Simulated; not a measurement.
The reference is CdSiP2 in the chalcopyrite structure (space group I-42d, No. 122; a = 5.7240 Å, c = 10.5822 Å). Axes: x, y, z lie along a, b, c of the conventional cell.

Now apply this change: biaxial strain −0.85 %, plane normal [001], relaxed out of plane (Cartesian); in-plane vectors clamped, the third vector and the atoms free.

Levels (PAW, earlier PAW set): PBE (420 eV, no SOC); PBE+SOC (420 eV, spin-orbit coupling included).

The geometry is relaxed with PBE.

| Quantity | Result |
|---|---|
| PBE hole mass | 0.14 mₑ out of plane, 0.48 mₑ in plane (at Γ) |
| PBE lowest conduction level above the VBM at special points | Γ 1.50 eV; S₀ 1.79 eV; S 1.79 eV; X 1.88 eV |
| PBE valence-band top at Γ | 0.00, -0.19, -0.19 eV |
| PBE electron mass | 0.70 mₑ out of plane, 0.28 mₑ in plane (at Γ) |

Problem. What does PBE+SOC give at this geometry for the hole mass, lowest conduction level above the VBM at special points, valence-band top at Γ and electron mass?

Solution. The hole mass changes from 0.14 mₑ out of plane, 0.48 mₑ in plane (at Γ) to 0.14 mₑ out of plane, 0.47 mₑ in plane (at Γ); the lowest conduction level above the VBM at special points goes from Γ 1.50 eV; S₀ 1.79 eV; S 1.79 eV; X 1.88 eV to Γ 1.50 eV; S₀ 1.78 eV; S 1.78 eV; X 1.87 eV; the valence-band top at Γ (three highest Kramers pairs, from the VBM) changes from 0.00, -0.19, -0.19 eV to 0.00, -0.17, -0.23 eV; the electron mass stays 0.70 mₑ out of plane, 0.28 mₑ in plane (at Γ).

Single points use the geometry relaxed with PBE. The spin-orbit shifts are approximate. The levels and masses belong to the bands next to the band gap. Effective masses come from finite differences of ±0.01 Å⁻¹. Whether these cells are dynamically stable was not tested.
